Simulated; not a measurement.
Bi$_{2}$Se$_{3}$ (R-3m) (unnamed code without spin-orbit coupling). The cell relaxed with PBEsol+D3(BJ):

```xyz
5
Lattice="2.0409 1.1783 9.2182 -2.0409 1.1783 9.2182 0.0000 -2.3566 9.2182" Properties=species:S:1:pos:R:3 pbc="T T T"
Bi     0.0000     0.0000    11.1135
Bi     0.0000     0.0000    16.5412
Se     0.0000     0.0000     0.0000
Se     0.0000     0.0000     5.7462
Se     0.0000     0.0000    21.9085
```

Question: PBEsol resolves no band gap here: on the 12×12×12 mesh its bands are only about 0.04 eV apart, too little for the broadening of 0.025 eV. What does r2SCAN give?

Answer: r2SCAN: band gap 0.30 eV, electron mass 0.146 mₑ (cell relaxed with PBEsol+d3bj). PBEsol's gap is far smaller and is lost in the broadening, so carrier masses and densities can't be taken from that run. It doesn't show that PBEsol makes the crystal a metal.

The comparison is between levels of theory, not with measurement. Without spin-orbit coupling the gaps of crystals with these elements can be far off.

PBEsol with a dispersion correction tends to overbind, so the cell can be several per cent short, in bad cases over ten, which usually narrows a gap: Bi2Se3 (R-3m). Spin-orbit coupling, missing here, inverts the band edges of Bi2Se3 at Γ and makes it a topological insulator, so the gap above is of another kind than the real crystal's.
